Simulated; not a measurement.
Start of a relaxation of (Zr,Si)O2 alloy cell Zr15O32Si (monoclinic (baddeleyite) start), prepared with a machine-learned potential:

```yaml
crystal:
  lattice:
    - [10.26202, -0.04447, -1.72016]
    - [-0.05100, 10.47683, -0.03217]
    - [0.00650, -0.01648, 5.40712]
  atoms:
    - { symbol: Si, position: [0.11085, 0.22547, 0.69958] }
    - { symbol: Zr, position: [0.14023, 0.73060, 0.70952] }
    - { symbol: Zr, position: [0.63836, 0.22726, 0.70846] }
    - { symbol: Zr, position: [0.63542, 0.72892, 0.70484] }
    - { symbol: Zr, position: [0.36218, 0.26723, 0.28526] }
    - { symbol: Zr, position: [0.36186, 0.77135, 0.29381] }
    - { symbol: Zr, position: [0.86103, 0.27365, 0.29054] }
    - { symbol: Zr, position: [0.86110, 0.77320, 0.28731] }
    - { symbol: Zr, position: [0.35336, 0.47016, 0.76995] }
    - { symbol: Zr, position: [0.35772, 0.98365, 0.80862] }
    - { symbol: Zr, position: [0.86232, 0.47820, 0.78446] }
    - { symbol: Zr, position: [0.87021, 0.98452, 0.79292] }
    - { symbol: Zr, position: [0.13966, 0.02862, 0.24109] }
    - { symbol: Zr, position: [0.13403, 0.52534, 0.20128] }
    - { symbol: Zr, position: [0.63979, 0.01904, 0.20859] }
    - { symbol: Zr, position: [0.63263, 0.52076, 0.19549] }
    - { symbol: O, position: [0.04769, 0.10922, 0.86812] }
    - { symbol: O, position: [0.03011, 0.58954, 0.84087] }
    - { symbol: O, position: [0.53206, 0.08829, 0.85477] }
    - { symbol: O, position: [0.52970, 0.58264, 0.84079] }
    - { symbol: O, position: [0.45851, 0.40769, 0.12674] }
    - { symbol: O, position: [0.47456, 0.90373, 0.14367] }
    - { symbol: O, position: [0.96373, 0.41618, 0.14467] }
    - { symbol: O, position: [0.96937, 0.92111, 0.14698] }
    - { symbol: O, position: [0.46872, 0.33564, 0.63685] }
    - { symbol: O, position: [0.46748, 0.83893, 0.64771] }
    - { symbol: O, position: [0.97699, 0.33292, 0.65178] }
    - { symbol: O, position: [0.97171, 0.84466, 0.64338] }
    - { symbol: O, position: [0.03541, 0.17182, 0.38659] }
    - { symbol: O, position: [0.03289, 0.66815, 0.34383] }
    - { symbol: O, position: [0.53879, 0.16116, 0.35664] }
    - { symbol: O, position: [0.53108, 0.66038, 0.34687] }
    - { symbol: O, position: [0.21099, 0.33058, 0.90951] }
    - { symbol: O, position: [0.22473, 0.86469, 0.98709] }
    - { symbol: O, position: [0.72386, 0.37262, 0.97179] }
    - { symbol: O, position: [0.73176, 0.87371, 0.97020] }
    - { symbol: O, position: [0.29936, 0.09795, 0.10923] }
    - { symbol: O, position: [0.27460, 0.61735, 0.01679] }
    - { symbol: O, position: [0.77748, 0.12866, 0.02616] }
    - { symbol: O, position: [0.77193, 0.62802, 0.01740] }
    - { symbol: O, position: [0.24787, 0.13838, 0.59779] }
    - { symbol: O, position: [0.27292, 0.62754, 0.52191] }
    - { symbol: O, position: [0.77984, 0.12339, 0.52858] }
    - { symbol: O, position: [0.77454, 0.62373, 0.51661] }
    - { symbol: O, position: [0.23453, 0.38995, 0.42936] }
    - { symbol: O, position: [0.22947, 0.88517, 0.48709] }
    - { symbol: O, position: [0.72837, 0.37907, 0.47294] }
    - { symbol: O, position: [0.72820, 0.87917, 0.47560] }
```

Method: PBE (plane waves to 420 eV, PAW). Spin–orbit coupling is left out. Its k-point mesh 2×2×4, Fermi–Dirac width 0.01 eV.

Held fixed: nothing of the cell; free forces relaxed under 0.03 eV/Å.

### Question
What does it relax into, and how much energy is released?

### Answer
The energy falls by 0.217 eV, and the end has space group P1.

```yaml
crystal:
  lattice:
    - [10.20789, -0.05642, -1.74536]
    - [-0.07007, 10.38986, -0.07303]
    - [-0.00787, -0.03753, 5.40124]
  atoms:
    - { symbol: Si, position: [0.10996, 0.22358, 0.70002] }
    - { symbol: Zr, position: [0.13943, 0.72886, 0.71165] }
    - { symbol: Zr, position: [0.63717, 0.22609, 0.71091] }
    - { symbol: Zr, position: [0.63425, 0.72830, 0.70738] }
    - { symbol: Zr, position: [0.36572, 0.27000, 0.27609] }
    - { symbol: Zr, position: [0.36354, 0.77200, 0.29209] }
    - { symbol: Zr, position: [0.86161, 0.27458, 0.28898] }
    - { symbol: Zr, position: [0.86223, 0.77515, 0.28612] }
    - { symbol: Zr, position: [0.35416, 0.46901, 0.76429] }
    - { symbol: Zr, position: [0.35724, 0.98215, 0.80837] }
    - { symbol: Zr, position: [0.86146, 0.47847, 0.78370] }
    - { symbol: Zr, position: [0.86897, 0.98357, 0.79029] }
    - { symbol: Zr, position: [0.13950, 0.02784, 0.24508] }
    - { symbol: Zr, position: [0.13308, 0.52655, 0.20408] }
    - { symbol: Zr, position: [0.64019, 0.02002, 0.21090] }
    - { symbol: Zr, position: [0.63421, 0.52192, 0.19793] }
    - { symbol: O, position: [0.04486, 0.11147, 0.87476] }
    - { symbol: O, position: [0.02711, 0.59339, 0.84838] }
    - { symbol: O, position: [0.52847, 0.09405, 0.86316] }
    - { symbol: O, position: [0.52746, 0.58837, 0.84791] }
    - { symbol: O, position: [0.46360, 0.40387, 0.11577] }
    - { symbol: O, position: [0.47689, 0.90105, 0.13797] }
    - { symbol: O, position: [0.96587, 0.41276, 0.14122] }
    - { symbol: O, position: [0.97095, 0.91714, 0.14159] }
    - { symbol: O, position: [0.47237, 0.34139, 0.62553] }
    - { symbol: O, position: [0.46988, 0.84407, 0.64042] }
    - { symbol: O, position: [0.97790, 0.33610, 0.65310] }
    - { symbol: O, position: [0.97497, 0.84924, 0.63950] }
    - { symbol: O, position: [0.03210, 0.16839, 0.39265] }
    - { symbol: O, position: [0.03026, 0.66467, 0.35072] }
    - { symbol: O, position: [0.53666, 0.15745, 0.36124] }
    - { symbol: O, position: [0.52811, 0.65604, 0.35298] }
    - { symbol: O, position: [0.21568, 0.33127, 0.90123] }
    - { symbol: O, position: [0.22671, 0.86383, 0.98493] }
    - { symbol: O, position: [0.72380, 0.37333, 0.96784] }
    - { symbol: O, position: [0.73103, 0.87410, 0.96866] }
    - { symbol: O, position: [0.29671, 0.09865, 0.11437] }
    - { symbol: O, position: [0.27307, 0.61600, 0.01879] }
    - { symbol: O, position: [0.77703, 0.12900, 0.02915] }
    - { symbol: O, position: [0.77220, 0.62871, 0.02138] }
    - { symbol: O, position: [0.24556, 0.13340, 0.60335] }
    - { symbol: O, position: [0.27181, 0.62645, 0.52394] }
    - { symbol: O, position: [0.77847, 0.12384, 0.53188] }
    - { symbol: O, position: [0.77346, 0.62414, 0.52050] }
    - { symbol: O, position: [0.23507, 0.38749, 0.42245] }
    - { symbol: O, position: [0.22963, 0.88316, 0.48452] }
    - { symbol: O, position: [0.73022, 0.37950, 0.46926] }
    - { symbol: O, position: [0.72938, 0.87960, 0.47296] }
```
